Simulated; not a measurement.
**SnO: strain tensor (xx, yy, zz, yz, xz, xy) = (−2.28, +0.55, +0.31, −0.16, −1.07, +0.88) %**

The parent structure is SnO in the litharge type structure (space group P4/nmm, No. 129; a = 3.793 Å, c = 4.764 Å; layered, stacked along the Cartesian z axis). Axes: x, y, z lie along a, b, c of the conventional cell.

Perturbation: the symmetric strain tensor [-0.0228 0.0087 -0.0107; 0.0087 0.0055 -0.0016; -0.0107 -0.0016 0.0031]; the atoms relax in the strained cell.

Level of theory: r2SCAN+rVV10/PAW, no spin-orbit coupling. k-mesh 9×9×7 (Γ-centred); smearing 0.05 eV (Fermi–Dirac).

The volume per atom shrinks by 0.25 Å³ (17.14 Å³ → 16.89 Å³) and the space group goes from P4/nmm (No. 129) to P-1 (No. 2). The shortest interatomic distance shrinks by 0.019 Å to 2.197 Å and the energy increases by 4.3 meV/atom. The parent's tiny band gap (0.009 eV) closes, with the bands now overlapping by 0.18 eV, and the stress (xx, yy, zz, yz, xz, xy; compression positive) is (1.9, 1.6, 0.1, 0.1, 0.7, -1.7) GPa (rough).

Final structure:

```yaml
crystal:
  lattice:
    - [3.70690, 0.03319, -0.04059]
    - [0.03319, 3.81425, -0.00588]
    - [-0.05098, -0.00738, 4.77908]
  atoms:
    - { symbol: Sn, position: [0.50518, 0.00079, 0.24216] }
    - { symbol: Sn, position: [0.99482, 0.49921, 0.75784] }
    - { symbol: O, position: [0.99893, 0.99999, 0.99461] }
    - { symbol: O, position: [0.50107, 0.50001, 0.00539] }
```

Cost of the whole job for the changed cell (relaxation, final SCF and bands): very roughly 4 core-minutes.

A case with no gap was solved on a k-mesh chosen for an insulator, which is coarse for it. Without a gap, meshes like the base's 9×9×7 leave anisotropic stresses uncertain by several tenths of a GPa, and small strain energies with them. Whether these cells are dynamically stable was not tested. All final runs are without spin polarisation. The zero or small gap of SnO can change with the level of theory.
